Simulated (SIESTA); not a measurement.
# A series of runs on BaSnO₃ (Pm-3m, 5 atoms in the cell)

```
CELL_PARAMETERS angstrom
      4.14554     0.00000     0.00000
      0.00000     4.14554     0.00000
      0.00000     0.00000     4.14554
ATOMIC_POSITIONS crystal
  Ba 0.50000 0.50000 0.50000
  Sn 0.00000 0.00000 0.00000
  O  0.00000 0.50000 0.00000
  O  0.50000 0.00000 0.00000
  O  0.00000 0.00000 0.50000
```

Base run A: GGA PBE, numerical atomic orbitals TZP, PseudoDojo PBE standard norm-conserving potentials (rewritten from UPF to PSML) (SIESTA), self-consistent single point.

Its settings: XC.functional = GGA; XC.authors = PBE; potentials = PseudoDojo PBE standard; PAO.BasisSize = TZP; PAO.EnergyShift = 0.005 Ry; MeshCutoff = 400 Ry; kgrid.MonkhorstPack = 4 4 4; OccupationFunction = MP; OccupationMPOrder = 0; ElectronicTemperature = 580.23 K; MaxSCFIterations = 150; SCF.Mixer.Method = Pulay; SCF.Mixer.Weight = 0.1; SCF.Mixer.History = 8; SCF.DM.Tolerance = 1.0E-05.

The starting cell comes from a database of computed structures (which also holds hypothetical and non-ambient phases and stackings), without a prior relaxation at this level. Its lattice was rescaled by a random factor within 2.5 % of one. Values carry the incompleteness of an atom-centred basis. The basis of the alkali or alkaline-earth atoms may lack their empty d shell, which can raise the gap. In the base run, with a pressure of about 8 GPa the cell is away from its equilibrium volume at this level.

Runs:
- B: XC.functional: GGA → LDA; XC.authors: PBE → PW92; pseudopotentials: PseudoDojo PBE standard → PseudoDojo LDA standard [LDA PW92]
- C: XC.authors: PBE → PBEsol; pseudopotentials: PseudoDojo PBE standard → PseudoDojo PBEsol standard [GGA PBEsol]
- D: XC.authors: PBE → RPBE [GGA RPBE]
- E: XC.authors: PBE → revPBE [GGA revPBE]
- F: XC.authors: PBE → BLYP [GGA BLYP]
- G: XC.authors: PBE → WC [GGA WC]
- H: XC.functional: GGA → VDW; XC.authors: PBE → LMKLL [VDW LMKLL]
- I: XC.functional: GGA → VDW; XC.authors: PBE → BH [VDW BH]

```csv
run,pressure (GPa),gap on the mesh (eV)
A,7.86,0.306
B,[?],0.159
C,2.27,0.220
D,[?],0.415
E,10.27,0.388
F,13.27,0.267
G,2.74,[?]
H,16.29,0.312
I,3.45,0.242
```

**Question.** Fill in the missing entries.

**Answer.** 
- B, pressure (GPa): -2.52
- D, pressure (GPa): 11.17
- G, gap on the mesh (eV): 0.180
